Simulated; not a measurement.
Band offsets of ZnO less AlN at a (10-10) junction, both in the wurtzite type on the lattice of ZnO strained by -3 %, plain interfaces, from a 4/4 superlattice relaxed at PBE. Every level ran on that geometry; hybrids on coarser meshes.

Levels used, each named beside its values: PBE (plane waves to 420 eV, PAW); r2SCAN (plane waves to 500 eV, PAW); HSE06 (plane waves to 420 eV, PAW); HSE06 with spin-orbit coupling (plane waves to 420 eV, PAW). Geometries and values that name no level are of the first. Values not marked SOC have no spin–orbit coupling; PBE gaps are too small against experiment. Its k-point mesh 8×5×1, Fermi–Dirac width 0.01 eV. HSE06 ran on meshes of its own (6×4×4, 5×3×1, 5×3×3); its edges and gaps are taken over the mesh and over extra points off it, mostly where PBE has its edges.

```tsv
level	valence offset (eV)	conduction offset (eV)	alignment
PBE	-0.01	-3.10	–
r2SCAN	-0.07	-3.35	–
HSE06 edges, PBE line-up	?	?	?
HSE06	?	?	–
HSE06+SOC	?	?	?
```

Task: What belongs in the gaps?

Result: 
- HSE06 edges, PBE line-up, valence offset (eV): -0.36
- HSE06 edges, PBE line-up, conduction offset (eV): -3.09
- HSE06 edges, PBE line-up, alignment: type II
- HSE06, valence offset (eV): -0.47
- HSE06, conduction offset (eV): -3.19
- HSE06+SOC, valence offset (eV): -0.47
- HSE06+SOC, conduction offset (eV): -3.19
- HSE06+SOC, alignment: type II

Against the last row, PBE's valence offset differs by +0.46 eV and its conduction offset by +0.09 eV (PBE less that row).
